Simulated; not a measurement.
**Rh: response to strain**

Consider Rh in the fcc (Cu type) structure (space group Fm-3m, No. 225; a = 3.8322 Å; relaxed with 0.1 eV smearing). Axes: x, y, z lie along the cube axes.

Strains are applied to the cell and any free atomic positions relax; under stress the whole cell relaxes.

Calculations: PBE, scalar-relativistic without spin-orbit coupling, earlier PAW set.

Notes on the quantities. energy relative to the base: free energy F.

| change | energy relative to the base | volume per atom |
|---|---|---|
| base | 0 meV/atom | 14.07 Å³ |
| isotropic strain −2.08 % | +48 meV/atom | 13.21 Å³ |
| uniaxial strain ε_zz = +2.20 % | +8.2 meV/atom | 14.38 Å³ |
| uniaxial stress, 0.5 GPa compression along z | 0.0 meV/atom | 14.06 Å³ |

Stability under load was not tested beyond the relaxation. The final runs are not spin-polarised. Rh lies near a magnetic instability that expansion can trigger; it was not tested.
